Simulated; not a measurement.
CoSi2 (fluorite type), cell Co32Si64, started from the crystal [in the run: it stayed crystalline; mean temperature 1511 K (target 1470 K)]; MD at a mean temperature of 1511 K and a mean pressure of 0.4 GPa, 8.2 ps sampled (in preparation the cell's shape was held), k-points: one point, (1/4, 1/4, 1/4), no spin polarisation or spin-orbit coupling.

Prepared at the same level. The single k-point off the zone centre breaks the cell's symmetry and adds a spurious shear stress. Local magnetic moments are left out. On the run's last frame a denser k-mesh moved the forces by 0.036 eV/Å rms, the static pressure by 0.02 GPa and the free energy by 3 meV/atom, which is about how far such values are converged. Warnings of the run: stress scf threshold loose, symmetry auto disabled.

Q: Estimate the first peak of g(Co-Si); density; Co-Si-Co angle that PBE returns for this input.

A: 
| Property | Result |
|---|---|
| first peak of g(Co-Si) | 2.32 Å, height 6.2 |
| density | 4.71 g/cm³ |
| Co-Si-Co angle | mean 109°, spread 8°, most frequent near 110° |
